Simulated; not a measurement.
The reference is CdS in the wurtzite structure (space group P6_3mc, No. 186; a = 4.196 Å, c = 6.830 Å).

All numbers come from PBE, spin-orbit coupling left out.

Before the change:

```
Quantity                            Value
----------------------------  -----------
Gap between the host's bands      1.11 eV
Gap character                 direct at Γ
```

One thing is altered: electron doping at 1.0×10^22 cm⁻³ (1.04 per cell), with a uniform compensating background at fixed cell and a 300 K Fermi–Dirac width.

### Question
What does the calculation give for the gap between the host's bands, Fermi level from band edge and gap character after the change?

### Answer
The gap between the host's bands shrinks by 0.26 eV (1.11 eV → 0.85 eV); the Fermi level relative to the doped band's edge (positive inside the band; to 0.05 eV) is +2.40 eV; the gap character remains direct at Γ.

Charged cell with a jellium background: band edges are those of the host's band count, energies are not comparable with the neutral cell, and many-body gap narrowing is missing. Relaxations started from symmetric cells, and stability against distortions was not tested.
